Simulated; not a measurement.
The reference is CdTe (space group P3_121, No. 152; a = 4.5238 Å, c = 10.2615 Å; a cell from a computed database, its experimental status unchecked).

One thing is altered: every lattice vector is stretched by 4.96 %; the atoms relax in the strained cell.

Levels (PAW): PBEsol (420 eV, scalar-relativistic without spin-orbit coupling); r2SCAN (500 eV, without spin-orbit coupling).

The geometry is relaxed with PBEsol.

- PBEsol band gap: zero
- PBEsol pressure: -4.8 GPa

### Question
Predict the band gap and pressure from r2SCAN.

### Answer
The band gap becomes 0.28 eV (PBEsol: zero); the pressure goes up by 1.0 GPa, from -4.8 GPa to -3.8 GPa.

Single points use the geometry relaxed with PBEsol. Their cutoffs differ, which shifts pressures a little. The mesh was chosen for an insulator and is coarse for the gapless case. Spin-orbit coupling, missing from the scalar runs, can matter with Te. No phonon test of stability was made. The final runs are not spin-polarised. This is not the structure that CdTe has at room temperature and ambient pressure. The zero or small gap of CdTe can change with the level of theory.
